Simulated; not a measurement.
**NaNbO3 (Pm-3m, No. 221, 5 atoms in the cell; start mp-3136; high-temperature phase): properties by level of theory**

```tsv
level (code)	lattice parameter a (Å)	cohesive energy (eV/atom)
LDA	…	7.01
PBE	3.977	…
r²SCAN+rVV10	3.941	…
```

Question: What belongs in the gaps?

Answer: 
- LDA, lattice parameter a (Å): 3.915
- PBE, cohesive energy (eV/atom): 5.97
- r²SCAN+rVV10, cohesive energy (eV/atom): 6.04

Caveats: the relaxation could not lower the start's symmetry, so the cell can be a saddle point above a distorted one (LDA, PBE, r²SCAN+rVV10). The program's density-functional and Hartree–Fock values are scalar-relativistic unless marked +SOC, with PAW data made under PBE.

Free atoms are spin-polarised, in the lowest state found. For Nb this was set up with five unpaired electrons under LDA but three under PBE and r²SCAN+rVV10, while the real atom has five, so part of the difference in cohesive energy between LDA and the other two can come from the atom. At levels without +SOC their spin–orbit coupling is left out.

Static lattice: no zero-point or thermal effects.

A start named mp-… is a Materials Project structure, which need not be a measured phase.
